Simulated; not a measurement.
## Response to strain in GaN

Base system: GaN in the zinc blende structure (space group F-43m, No. 216).

```xyz
2
Lattice="0.0000 2.2743 2.2743 2.2743 0.0000 2.2743 2.2743 2.2743 0.0000" Properties=species:S:1:pos:R:3 pbc="T T T"
N      3.4114     3.4114     3.4114
Ga     0.0000     0.0000     0.0000
```

Cartesian axes are those of the cell as printed.

Strains are applied to the cell and any free atomic positions relax; under biaxial strain the out-of-plane vector relaxes too.

Computed with plane-wave PAW DFT at the PBE level (unnamed code 420 eV), no spin-orbit coupling.

Notes on the quantities. energy relative to the base: free energy F.

| case | energy relative to the base | electron mass | shortest interatomic distance |
|---|---|---|---|
| base | 0 meV/atom | 0.14 mₑ (at Γ) | 1.970 Å |
| biaxial strain −1.06 %, plane normal [001], relaxed out of plane | (withheld) | (withheld) | (withheld) |
| biaxial strain +0.59 %, plane normal [001], relaxed out of plane | +0.6 meV/atom | 0.14 mₑ (at Γ) | 1.973 Å |
| uniaxial strain ε_xx = +0.53 % | +0.3 meV/atom | 0.14 mₑ (at Γ) | 1.973 Å |
| uniaxial strain ε_xx = +1.91 % | +3.4 meV/atom | 0.13 mₑ (at Γ) | 1.982 Å |
| tensor shear ε_xz = −3.02 % | +19 meV/atom | – | 1.953 Å |

### Question
Some entries are withheld; estimate them.

### Answer

- biaxial strain −1.06 %, plane normal [001], relaxed out of plane, energy relative to the base: +2.1 meV/atom
- biaxial strain −1.06 %, plane normal [001], relaxed out of plane, electron mass: 0.15 mₑ (at Γ)
- biaxial strain −1.06 %, plane normal [001], relaxed out of plane, shortest interatomic distance: 1.963 Å

The levels and masses belong to the bands next to the band gap. Masses are band curvatures over ±0.01 Å⁻¹ around the edge. No phonon test of stability was made. This is not the structure that GaN has at room temperature and ambient pressure.
